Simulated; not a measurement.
We consider cubic perovskite TlCdF3, described by r²SCAN+rVV10 (PAW).

Run with plane-wave cutoff 560 eV, 8×8×8 k mesh, Fermi–Dirac smearing 0.01 eV, scalar-relativistic PAW data made under PBE.

Energies at three volumes about the minimum:

```csv
V (Å³/atom),E − E_lowest (meV/atom)
16.507,1.61
16.844,0.00
17.181,1.50
```

### Question
Fit a parabola by hand: where is the minimum, what lattice constant follows, and what is the bulk modulus?

### Answer
Slopes: (0.00 − 1.61)/(16.844 − 16.507) = -4.777 and (1.50 − 0.00)/(17.181 − 16.844) = 4.451 meV/Å³. Curvature E″ = 2 × (4.451 − (-4.777))/(17.181 − 16.507) = 27.383 meV/Å⁶. From the middle of the first interval, the slope vanishes at V0 = 16.6755 − (-4.777)/27.383 = 16.850 Å³/atom. B = V0 E″ = 16.850 × 27.383 meV/Å³ × 0.1602 GPa per meV/Å³ = 73.9 GPa. With 5 atoms in the cube, a = (5 × 16.850)^(1/3) = 4.384 Å. The full Birch–Murnaghan fit to all volumes gives V0 = 16.843 Å³/atom and B0 = 73.8 GPa.
